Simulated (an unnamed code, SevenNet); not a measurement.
For Ti2Ga (P6₃/mmc, No. 194), the machine-learned potential SevenNet-l3i5 (trained on PBE and PBE+U data) gives:

| Item | Value |
|---|---|
| lattice parameter a | 4.531 Å |
| lattice parameter c | 5.474 Å |

Question: What does PBEsol (plane waves, PAW; the unnamed code) give for the same quantities?

Answer: 
- lattice constant a: 4.480 Å (falls by 1.1 %)
- lattice parameter c: 5.383 Å (falls by 1.7 %)

Changes are worked out from the printed values.

Unless a cell is named, each level is at its own relaxed cell (SevenNet-l3i5 16.22, PBEsol 15.59 Å³/atom).

The unnamed code's density-functional and Hartree–Fock values are scalar-relativistic unless marked +SOC, with PAW data made under PBE.
